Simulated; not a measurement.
## A computed series for HfO2: response to strain

Consider HfO₂ in the fluorite structure (space group Fm-3m, No. 225; a = 5.001 Å). Axes: x, y, z lie along the cube axes.

Biaxial strain is applied to the cell and the out-of-plane vector relaxes. Symmetry (I4/mmm under strain) holds the oxygens at their ideal fluorite sites, so the oxygen shifts that lead to the tetragonal phase are excluded.

Calculations: LDA, no SOC.

Notes on the quantities. in-plane stress: mean in-plane stress (compression positive).

```csv
variant,band gap,gap character,volume per atom,in-plane stress
base,3.66 eV,–,10.42 Å³,–
"biaxial strain −3.00 %, plane normal [001], relaxed out of plane",3.29 eV,"indirect, X → Γ",9.94 Å³,+22.5 GPa
"biaxial strain −2.50 %, plane normal [001], relaxed out of plane",3.39 eV,"indirect, X → Γ",10.01 Å³,+18.5 GPa
"biaxial strain −2.00 %, plane normal [001], relaxed out of plane",3.49 eV,"indirect, X → Γ",10.09 Å³,+14.5 GPa
"biaxial strain −1.50 %, plane normal [001], relaxed out of plane",3.57 eV,"indirect, X → Γ",10.18 Å³,+10.7 GPa
"biaxial strain −1.00 %, plane normal [001], relaxed out of plane",3.64 eV,direct at X,10.26 Å³,+7.0 GPa
"biaxial strain +1.50 %, plane normal [001], relaxed out of plane",3.44 eV,"indirect, M → X",10.68 Å³,-9.7 GPa
"biaxial strain +2.00 %, plane normal [001], relaxed out of plane",3.35 eV,"indirect, M → Γ",10.76 Å³,-12.7 GPa
"biaxial strain +2.50 %, plane normal [001], relaxed out of plane",3.25 eV,"indirect, M → Γ",10.85 Å³,-15.6 GPa
"biaxial strain +3.00 %, plane normal [001], relaxed out of plane",…,"indirect, M → Γ",…,…
```

Problem. Fill in the withheld entries from the trend.

Solution. 
- biaxial strain +3.00 %, plane normal [001], relaxed out of plane, band gap: 3.15 eV
- biaxial strain +3.00 %, plane normal [001], relaxed out of plane, volume per atom: 10.94 Å³
- biaxial strain +3.00 %, plane normal [001], relaxed out of plane, in-plane stress: -18.4 GPa

With Hf present, leaving out spin-orbit coupling can change the band edges. Cubic HfO2 is unstable at low temperature towards oxygen shifts, so these values belong to a symmetry-held structure. This is not the structure that HfO2 has at room temperature and ambient pressure. k-point labels follow each cell's own Brillouin zone.
